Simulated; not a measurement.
A periodic model of molten Si$_{14}$Sn$_{10}$O$_{38}$: The frame is taken from the liquid, at a set temperature of 2100 K (mean kinetic temperature of the stretch 2099 K), run with the CHGNet potential and a short-range wall. O atoms were pushed apart under 1.9 Å during the dynamics, to hinder bonds among them. The volume is set by the preparation, not predicted. It is a model cell: composition and starting density were chosen by hand, and all elements were melted together. The stretch lasted under a few ps.

```
Sn5O19Si7
1.0
   10.03109     0.00000     0.00000
    0.00000    10.03109     0.00000
    0.00000     0.00000    10.03109
Si Sn O
14 10 38
Direct
  0.03266   0.28661   0.75743
  0.15380   0.08957   0.96427
  0.96723   0.12598   0.22903
  0.75225   0.04231   0.19030
  0.19153   0.85232   0.53355
  0.11690   0.56824   0.86892
  0.48802   0.85757   0.96215
  0.44959   0.09629   0.08589
  0.54170   0.16557   0.33670
  0.22223   0.67219   0.27531
  0.66887   0.78216   0.73275
  0.21384   0.83413   0.82485
  0.78439   0.81922   0.99328
  0.97851   0.63273   0.16397
  0.25815   0.48279   0.55744
  0.62278   0.51122   0.50680
  0.68702   0.22169   0.84968
  0.18285   0.21209   0.45674
  0.86126   0.70011   0.49752
  0.31272   0.40416   0.16062
  0.49490   0.51216   0.86978
  0.40587   0.19074   0.67153
  0.73083   0.43410   0.17256
  0.80486   0.21699   0.47995
  0.25907   0.49700   0.84469
  0.03905   0.09112   0.08224
  0.79752   0.81436   0.84171
  0.56633   0.90724   0.81812
  0.07055   0.52133   0.07129
  0.11556   0.32789   0.59103
  0.08602   0.72133   0.84067
  0.13359   0.00703   0.48763
  0.36095   0.60152   0.22077
  0.62077   0.02766   0.28975
  0.01728   0.43556   0.80916
  0.79519   0.98405   0.03713
  0.66718   0.41851   0.85688
  0.34991   0.78858   0.92713
  0.80809   0.19717   0.17607
  0.61761   0.31530   0.34500
  0.12756   0.94917   0.87562
  0.58399   0.65440   0.70008
  0.44216   0.93289   0.10800
  0.73687   0.83849   0.57557
  0.39409   0.15473   0.24081
  0.26920   0.76790   0.40967
  0.25178   0.39917   0.34176
  0.91314   0.17422   0.71387
  0.12024   0.21992   0.87361
  0.48191   0.18043   0.47263
  0.75671   0.37909   0.57533
  0.08267   0.75005   0.20394
  0.85592   0.69508   0.07818
  0.28652   0.79763   0.68277
  0.55834   0.16901   0.00953
  0.02103   0.23159   0.32290
  0.87485   0.02053   0.31164
  0.61118   0.75114   0.00430
  0.43355   0.41334   0.64838
  0.03993   0.76622   0.57133
  0.89539   0.52547   0.26220
  0.30953   0.11706   0.99419
```

All values below come from PBE, scalar-relativistic without spin-orbit coupling (plane waves to 420 eV, PAW). Sampling: the zone centre alone; Fermi-Dirac width 0.1 eV; no spin polarisation.

**Question.** What static pressure (without the ions' kinetic part) does the frame have on this sampling and cutoff?

**Answer.** 1.7 kbar

**Question.** Which atoms bear the largest forces, and how large is the r.m.s. force component?

**Answer.** Si8 (6.40 eV/Å along [-0.90, -0.14, 0.40]), Si12 (6.09 eV/Å along [0.45, -0.89, 0.03]), O50 (6.02 eV/Å along [-0.26, -0.25, 0.93]), Si6 (5.82 eV/Å along [-0.02, -0.95, 0.31]), Si11 (5.22 eV/Å along [0.16, 0.96, -0.21]), O30 (4.85 eV/Å along [-0.51, 0.16, 0.84]), O41 (4.81 eV/Å along [-0.13, 0.93, 0.35]), Si14 (4.71 eV/Å along [-0.07, -0.93, -0.37]). The r.m.s. component is 1.84 eV/Å.
